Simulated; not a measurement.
Take CsPbBr$_{3}$ in the cubic perovskite structure (space group Pm-3m, No. 221; a = 6.003 Å) as the base. Axes: x, y, z lie along the cube axes.

Level of theory: PBE, no spin-orbit coupling.

For the base:

The pressure is 0.00 GPa and the valley order comes out as R along ⟨111⟩ 1.78 eV.

The change: a pure shear with ε_xy = ε_yx = 0.0106, atoms relaxed at fixed cell.

Q: Estimate the effect on the pressure.

A: The pressure (mean of the normal stresses, compression positive) remains 0.00 GPa.

Q: Predict the new valley order.

A: The valley order (the lowest conduction-band minima on the path, energy above the VBM, named in the base's zone) changes from R along ⟨111⟩ 1.78 eV to R along [111] 1.75 eV; M along [101] 2.27 eV.

With Pb present, leaving out spin-orbit coupling can change the band edges. The levels and masses belong to the bands next to the band gap. The cells carry an imposed strain or load. Whether these cells are dynamically stable was not tested. Many cubic perovskites are stable only at high temperature; tilts and polar distortions were not tested. This is not the structure that CsPbBr3 has at room temperature and ambient pressure.
